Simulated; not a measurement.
Band offset of BeTe/ZnSe (001) on ZnSe by the potential line-up, from a (001) superlattice of 10 double layers of BeTe and 10 of ZnSe (both in the zinc blende type), in-plane lattice that of ZnSe; the cell holds Be10Te10Zn10Se10; its two interfaces are unlike, and offsets are their mean. Offsets are the edge of ZnSe less that of BeTe.

Values marked by level come from PBE (plane waves to 420 eV, PAW); HSE06 (plane waves to 420 eV, PAW). Geometries and values that name no level are of the first. No spin–orbit coupling; with elements this heavy it can move edges by tenths of an eV. Its k-point mesh 6×6×1, Fermi–Dirac width 0.01 eV. HSE06 ran on meshes of its own (5×5×4); its edges and gaps are taken over the mesh and over extra points off it, mostly where PBE has its edges.

```json
[
 {"quantity (eV)": "valence edge over the bulk's mean potential (HSE06)", "BeTe": "0.453", "ZnSe": "0.737"},
 {"quantity (eV)": "conduction edge over the same (HSE06)", "BeTe": "3.021", "ZnSe": "2.991"}
]
```

In the superlattice the mean electrostatic potential energy in ZnSe lies -1.017 eV against that in BeTe (PBE).

Work out the offsets and the type of alignment.

Valence: 0.737 − (0.453) + (-1.017) = -0.733 eV. Conduction: 2.991 − (3.021) + (-1.017) = -1.047 eV. The junction is type II (staggered).
